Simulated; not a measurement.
β-phase GaSe (model structure) was calculated with r²SCAN (plane waves, PAW).

Numerical settings: plane-wave cutoff 500 eV, 12×12×2 k mesh (along the axes of the cell as run), gaussian smearing 0.02 eV, scalar-relativistic PAW data made under PBE.

Cell (relaxed at this level):

```
GaSe
1.0
    1.88608    -3.26679     0.00000
    1.88608     3.26679     0.00000
    0.00000     0.00000    16.68092
Ga Se
4 4
Direct
  0.33333   0.66667   0.17689
  0.66667   0.33333   0.67689
  0.66667   0.33333   0.82311
  0.33333   0.66667   0.32311
  0.33333   0.66667   0.60777
  0.66667   0.33333   0.10777
  0.66667   0.33333   0.39223
  0.33333   0.66667   0.89223
```

Q: Predict the band gap.

A: 
band gap: 1.60 eV (on the SCF k mesh)

Note: the cell has widely spaced layers and the level no dispersion term, so their spacing and the moduli can rest on weak binding.

Spin–orbit coupling is not included.

Computing time: around 5 core-minutes (rough).

A model structure was made by putting elements into a prototype or built by hand; here it ended with the formula and space group of a phase in our tables.
